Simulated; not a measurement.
Related cells compared by their band gap.

Cell A: C (R-3c), 12 atoms in the cell; this is a structure built by hand that this text hasn't matched to a measured one, k-point mesh 12×12×12 on the run's own vectors.
```xyz
12
Lattice="0.0000 0.0000 4.2159 -5.5029 -3.1771 -1.4053 5.5029 -3.1771 -1.4053" Properties=species:S:1:pos:R:3 pbc="T T T"
C      0.6577    -1.1390     2.4580
C     -0.6577    -5.2153    -1.0527
C      4.1877    -3.1772     1.0527
C     -4.1877    -3.1770     0.3526
C      0.6575    -5.2152    -0.3526
C     -0.6575    -1.1391     1.7579
C     -4.1877    -3.1774    -1.0553
C      4.1877    -3.1769     2.4606
C     -0.6578    -1.1389     0.3500
C      0.6578    -5.2153     1.0553
C     -0.6574    -5.2151     1.7553
C      0.6574    -1.1392    -0.3500
```

Cell B: C (P4₁2₁2), 12 atoms in the cell; this is a structure built by hand that this text hasn't matched to a measured one, k-point mesh 10×10×10 on the run's own vectors.
```xyz
12
Lattice="3.8023 0.0000 0.0000 0.0000 3.8023 0.0000 0.0000 0.0000 4.6813" Properties=species:S:1:pos:R:3 pbc="T T T"
C      3.5144     0.2878     3.5110
C      1.6133     1.6133     0.0000
C      0.2878     3.5144     1.1703
C      2.1890     2.1890     2.3407
C      2.3607     0.6339     2.4980
C      1.2673     0.4596     3.6683
C      1.4416     3.1684     4.8386
C      2.5350     3.3427     1.3276
C      0.4596     1.2673     1.0131
C      3.1684     1.4416    -0.1573
C      3.3427     2.5350     3.3537
C      0.6339     2.3607     2.1834
```

All numbers come from an electronic-structure code, plane waves with PAW, its PAW set soft_1, cutoff 420 eV, 500 eV for r2SCAN. The structures are at rest with PBE; other levels are single points on them. HSE06 runs on coarser k-point meshes, its gaps mended by the PBE difference between the two meshes. Some cells are metallic or hold partly filled levels, where a hybrid on a coarse mesh is less sure. Neutral cells; Fermi-Dirac smearing of at most 0.05 eV in the solids, energies taken to zero width. The lattices are those relaxed with PBE, so at other levels the solids can be strained, which adds to the spread. Cells are local rest points, mostly with their start's symmetry. A dispersion term ran beside these levels; it doesn't touch the electrons. Gaps are highest filled to lowest empty Kohn-Sham level on the run's k-point mesh, states of defects and surfaces included; edges off the mesh make the true gap smaller, and under 0.08 eV counts as none.

Question: What does r2SCAN give for the band gap of each cell (eV)?

Answer: 
```
system           r2SCAN
------  ---------------
A                  none
B       5.36 (indirect)
```

With r2SCAN the value of B exceeds that of A by 5.36 eV.

Question: And at the other levels?

Answer: 
| system | PBE | HSE06 |
|---|---|---|
| A | none | none |
| B | 4.97 (indirect) | 6.26 |

With PBE the value of B exceeds that of A by 4.97 eV. With HSE06 the value of B exceeds that of A by 6.26 eV.
